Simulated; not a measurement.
Data:

```yaml
crystal:
  lattice:
    - [3.84514, 0.00000, 0.00000]
    - [-1.92257, 3.32999, 0.11788]
    - [0.00000, 0.22322, 6.30573]
  atoms:
    - { symbol: Zn, position: [0.66913, 0.33826, 0.99979] }
    - { symbol: Zn, position: [0.33692, 0.67384, 0.49972] }
    - { symbol: S, position: [0.66457, 0.32915, 0.62540] }
    - { symbol: S, position: [0.32938, 0.65875, 0.12548] }
```

No spin polarisation.

Level of theory: PBE, PAW, 420 eV (no SOC), earlier PAW set. k-mesh 10×10×5 (Γ-centred); smearing 0.05 eV (Fermi–Dirac).

Problem. Estimate the electron mass (principal values).

Solution. 0.16, 0.18, 0.18 mₑ (at Γ).

Problem. Predict the valence-band top at Γ (three highest levels, from the VBM).

Solution. 0.00, -0.10, -0.29 eV.

Problem. What is the computed pressure (mean of the normal stresses, compression positive)?

Solution. 0.0 kbar.

The levels and masses belong to the bands next to the band gap. The cells carry an imposed strain or load. Effective masses come from finite differences of ±0.01 Å⁻¹. Whether these cells are dynamically stable was not tested. The cell was made from ZnS in the wurtzite structure (space group P6_3mc, No. 186) by this change: tensor shear ε_yz = +3.54 %.
